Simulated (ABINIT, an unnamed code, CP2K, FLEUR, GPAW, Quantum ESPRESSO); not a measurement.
**Sr2NbN2O2 (I4/mmm, 7 atoms in the cell) computed with different codes at matched settings**

Self-consistent single point.

```yaml
crystal:
  lattice:
    - [-2.03153, 2.03153, 6.50352]
    - [2.03153, -2.03153, 6.50352]
    - [2.03153, 2.03153, -6.50352]
  atoms:
    - { symbol: Sr, position: [0.35168, 0.35168, 0.00000] }
    - { symbol: Sr, position: [0.64832, 0.64832, 0.00000] }
    - { symbol: Nb, position: [0.00000, 0.00000, 0.00000] }
    - { symbol: N, position: [0.50000, 0.00000, 0.50000] }
    - { symbol: N, position: [0.00000, 0.50000, 0.50000] }
    - { symbol: O, position: [0.16237, 0.16237, 0.00000] }
    - { symbol: O, position: [0.83763, 0.83763, 0.00000] }
```

All programs got the same cell, k-point mesh and kind of occupations (in the unnamed code's words: kpoints.mp_grid.grid = 7 7 7; scf.occupations.method = gaussian; scf.occupations.width = 0.2 eV); potentials, basis and cutoffs are each program's usual ones.

```
code                                                                                       model  pressure (GPa)  largest force (eV/Å)  k-points           cutoff
----------------  ------------------------------------------------------------------------------  --------------  --------------------  --------  ---------------
Quantum ESPRESSO                            PBEsol, GBRV 1.5 ultrasoft (PBESOL) pseudopotentials           -6.06                 0.435        40            40 Ry
CP2K                  PBEsol, GPW, DZVP-MOLOPT-SR-GTH basis, GTH-PBE potentials (GTH_POTENTIALS)           -4.70                 0.506       172      grid 500 Ry
FLEUR                            PBEsol, all-electron FLAPW (FLEUR), scalar-relativistic valence               –                 0.468        40  Kmax 4.6 1/bohr
ABINIT            PBEsol, norm-conserving pseudopotentials (PseudoDojo nc-sr-04 PBEsol standard)           -6.06                 0.442        40            42 Ha
unnamed                                                          PBEsol, PAW files made with PBE           -6.25                 0.438        40          default
GPAW                                       PBEsol, GPAW PAW datasets PBEsol (made by gpaw-setup)               –                 0.531        40           900 eV
```

Size of the force on each atom (eV/Å): Sizes of forces hide their directions.

```tsv
code	Sr1	Sr2	Nb3	N4	N5	O6	O7
Quantum ESPRESSO	0.026	0.026	0.000	0.000	0.000	0.435	0.435
CP2K	0.026	0.026	0.000	0.000	0.000	0.506	0.506
FLEUR	0.034	0.034	0.000	0.000	0.000	0.468	0.468
ABINIT	0.037	0.037	0.000	0.000	0.000	0.442	0.442
unnamed code	0.029	0.029	0.000	0.000	0.000	0.438	0.438
GPAW	0.020	0.020	0.000	0.000	0.000	0.531	0.531
```

A dash marks a value that a program does not give, or that is left out as unsure.

The spread over the programs that give each value: pressure within 1.55 GPa; largest force within 0.096 eV/Å.

The starting cell comes from a database of computed structures (which also holds hypothetical and non-ambient phases and stackings), without a prior relaxation at this level. On the unnamed code's run: Spin polarisation is off; with an odd number of electrons in the cell that forces a metal, and a magnetic state may lie lower. In the base run, with a pressure of about -6 GPa the cell is away from its equilibrium volume at this level.

Problem. Why do the programs differ, and what cannot be compared?

Solution. Differences of this kind can come from the potentials, where these differ, and from what each basis and cutoff leave unconverged. The zero of total energies and Fermi levels follows the potentials and each program's conventions, so they are not compared here. CP2K uses small atom-centred bases, whose incompleteness enters pressures, forces and empty levels differently from a plane-wave cutoff. FLEUR treats all electrons, but the usual bases taken here (sphere radii, linearisation, local orbitals, empty states) were not tested for convergence, so the values are no reference for the others. The unnamed code's pressure is given at a fixed set of plane waves, as the other plane-wave codes print theirs; with its correction for the finite basis it is -6.02 GPa (the shift of 0.24 GPa shows how far the cutoff is from converged). The pressure of GPAW is left out: its cutoff lies under the one at which its stress was checked. The programs reduce the same mesh by symmetry to different extents, which changes the work and not the result. In the pressure, CP2K (by 1.36) lies more than 1 GPa from the median of the plane-wave programs. In the largest force, which acts on the O atoms, Quantum ESPRESSO, ABINIT and the unnamed code agree within 0.01 eV/Å, while FLEUR (0.468 eV/Å), CP2K (0.506 eV/Å) and GPAW (0.531 eV/Å) lie higher.

Left out of this page: Elk (not drawn, or without a comparable value); SIESTA (unsound by tests on forces, stress, charge or solver warnings).

Keys are those of the unnamed code.
